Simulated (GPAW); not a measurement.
```yaml
crystal:
  lattice:
    - [3.99000, 0.00000, 0.00000]
    - [0.00000, 3.99000, 0.00000]
    - [0.00000, 0.00000, 4.04000]
  atoms:
    - { symbol: Ba, position: [0.00000, 0.00000, 0.00000] }
    - { symbol: Ti, position: [0.50000, 0.50000, 0.51300] }
    - { symbol: O, position: [0.50000, 0.50000, 0.97700] }
    - { symbol: O, position: [0.00000, 0.50000, 0.48700] }
    - { symbol: O, position: [0.50000, 0.00000, 0.48700] }
```

Method of the run: PBEsol, GPAW PAW datasets PBEsol (made by gpaw-setup) (plane waves; GPAW).

The set-up and first iterations of a GPAW log for BaTiO3 (P4mm, 5 atoms in the cell):

```
Input parameters:
  convergence: {bands: -6,
                density: 1e-05}
  kpts: [7 7 7]
  maxiter: 120
  mode: {ecut: 900,
         name: pw}
  nbands: -8
  occupations: {name: fermi-dirac,
                width: 0.05}
  symmetry: {symmorphic: False,
             tolerance: 0.0005}
  xc: PBEsol

species:
  Ba:
    name: Barium
    Z: 56.0
    valence: 10
    core: 46
    charge: 0.0
    file: Ba.PBEsol.gz

    # Using partial waves for Ba as LCAO basis

  Ti:
    name: Titanium
    Z: 22.0
    valence: 12
    core: 10
    charge: 0.0
    file: Ti.PBEsol.gz

    # Using partial waves for Ti as LCAO basis

  O:
    name: Oxygen
    Z: 8.0
    valence: 6
    core: 2
    charge: 0.0
    file: O.PBEsol.gz

    # Using partial waves for O as LCAO basis

Reference energy: -250490.376484  # eV

Spin-paired calculation

Convergence criteria:
 Maximum [total energy] change in last 3 cyles: 0.0005 eV / valence electron
   [... lines left out ...]
  Total Charge: 0.000000

Density mixing:
  Method: separate
  Backend: pulay
  Linear mixing parameter: 0.05
  old densities: 5
  Damping of long wavelength oscillations: 50

Hamiltonian:
  XC and Coulomb potentials evaluated on a 56*56*56 grid
  External potential:
    NoExternalPotential

XC parameters: PBEsol with 2 nearest neighbor stencil

Number of atoms: 5
Number of atomic orbitals: 30
Number of bands in calculation: 28
Number of valence electrons: 40
Bands to converge: 22

Density initialized from atomic densities
  28 bands from LCAO basis set

Atomic positions and initial magnetic moments

Positions:
   0 Ba     0.000000    0.000000    0.000000    ( 0.0000,  0.0000,  0.0000)
   1 Ti     1.995000    1.995000    2.072520    ( 0.0000,  0.0000,  0.0000)
   2 O      1.995000    1.995000    3.947080    ( 0.0000,  0.0000,  0.0000)
   3 O      0.000000    1.995000    1.967480    ( 0.0000,  0.0000,  0.0000)
   4 O      1.995000    0.000000    1.967480    ( 0.0000,  0.0000,  0.0000)

Unit cell:
           periodic     x           y           z      points  spacing
  1. axis:    yes    3.990000    0.000000    0.000000    28     0.1425
  2. axis:    yes    0.000000    3.990000    0.000000    28     0.1425
  3. axis:    yes    0.000000    0.000000    4.040000    28     0.1443

  Lengths:   3.990000   3.990000   4.040000
  Angles:   90.000000  90.000000  90.000000

Effective grid spacing dv^(1/3) = 0.1431
     iter     time        total  log10-change:
                         energy   eigst   dens
iter:   1 --:--:--   -46.482595   +0.53
iter:   2 --:--:--   -44.841347   -0.53  -0.96
iter:   3 --:--:--   -41.572774   -0.32  -1.04
iter:   4 --:--:--   -41.564715   -1.40  -1.39
iter:   5 --:--:--   -41.572938c  -1.83  -1.45
iter:   6 --:--:--   -41.674233   -1.24  -1.89
iter:   7 --:--:--   -41.527600   -1.69  -1.78
iter:   8 --:--:--   -41.509534   -2.66  -2.10
iter:   9 --:--:--   -41.509825c  -3.60  -2.55
iter:  10 --:--:--   -41.507635c  -3.45  -2.59
iter:  11 --:--:--   -41.507362c  -4.47  -2.98
iter:  12 --:--:--   -41.507249c  -4.73  -3.01
iter:  13 --:--:--   -41.507237c  -5.83  -3.21
```

Task: How does the run end?

Result: The run converged in 27 iterations. Its thresholds were met; that alone does not show that basis and mesh suffice. It ends on: free energy E − TS (from the program's reference atoms) -41.5072 eV; top of the valence band (on the code's own zero) 7.45 eV; gap on the k-point mesh 1.87 eV; largest force (vector length) 0.142 eV/Å. The log goes on:

```
   [... 5 lines left out ...]
iter:  19 --:--:--   -41.507196c  -7.03  -3.85
iter:  20 --:--:--   -41.507195c  -6.86  -3.94
iter:  21 --:--:--   -41.507191c  -5.92  -4.00
iter:  22 --:--:--   -41.507191c  -6.73  -4.45
iter:  23 --:--:--   -41.507191c  -8.05c -4.57
iter:  24 --:--:--   -41.507191c  -7.42c -4.64
iter:  25 --:--:--   -41.507191c  -7.68c -4.88
iter:  26 --:--:--   -41.507191c  -7.36  -4.73
iter:  27 --:--:--   -41.507191c  -8.62c -5.16c
Converged after 27 iterations.

Dipole moment: (0.000000, 0.000000, 3.193195) |e|*Ang

Energy contributions relative to reference atoms: (reference = -250490.376484)

Kinetic:        +40.231160
Potential:      -43.696076
External:        +0.000000
XC:             -38.869158
Entropy (-ST):   -0.000000
Local:           +0.826884
SIC:             +0.000000
--------------------------
Free energy:    -41.507191
Extrapolated:   -41.507191

Showing only first 2 kpts
 Kpt  Band  Eigenvalues  Occupancy
  0    18      7.22953    2.00000
  0    19      7.22953    2.00000
  0    20      9.32520    0.00000
  0    21      9.57205    0.00000

  1    18      7.14925    2.00000
  1    19      7.14925    2.00000
  1    20      9.35322    0.00000
  1    21      9.90162    0.00000

Fermi level: 8.43155

Gap: 1.875 eV
Transition (v -> c):
  (s=0, k=39, n=19, [0.43, 0.43, 0.43]) -> (s=0, k=0, n=20, [0.00, 0.00, 0.00])
Direct/indirect transitions are different
Direct gap: 2.096 eV
Transition at: (s=0, k=0, n=19, [0.00, 0.00, 0.00])
Energy (eV): -41.507191

Forces in eV/Ang:
  0 Ba    0.00000    0.00000    0.00919
  1 Ti   -0.00000    0.00000    0.14163
  2 O     0.00000    0.00000   -0.07702
  3 O     0.00000    0.00000   -0.03720
  4 O     0.00000    0.00000   -0.03720

Stress tensor:
     0.011790     0.000000    -0.000000
     0.000000     0.011790     0.000000
    -0.000000     0.000000     0.009692
Stress (GPa, Voigt): [ 1.8889  1.8889  1.5529  0.     -0.      0.    ]
```

For comparison: a first run (DFT PBE, plane waves, GPAW PAW datasets PBE (gpaw-data 1.0.1)) was changed to give this one (xc: PBE → PBEsol; potentials: GPAW PAW datasets PBEsol (made by gpaw-setup)), and from it to this one the largest force goes from 0.114 to 0.142 eV/Å and the gap on the mesh goes from 1.922 to 1.875 eV.

The starting cell has typed, rounded lattice constants, without a prior relaxation at this level.

The run was DFT PBEsol, plane waves, GPAW PAW datasets PBEsol (made by gpaw-setup). Main settings of its input:

```
key                             value
-------------------  ----------------
mode                               pw
ecut                           900 eV
xc                             PBEsol
kpts                            7 7 7
mesh shift (steps)              0 0 0
occupations.name          fermi-dirac
occupations.width             0.05 eV
nbands                             -8
convergence.density  1e-05 e/electron
convergence.bands                  -6
symmetry.symmorphic             false
symmetry.tolerance             0.0005
```
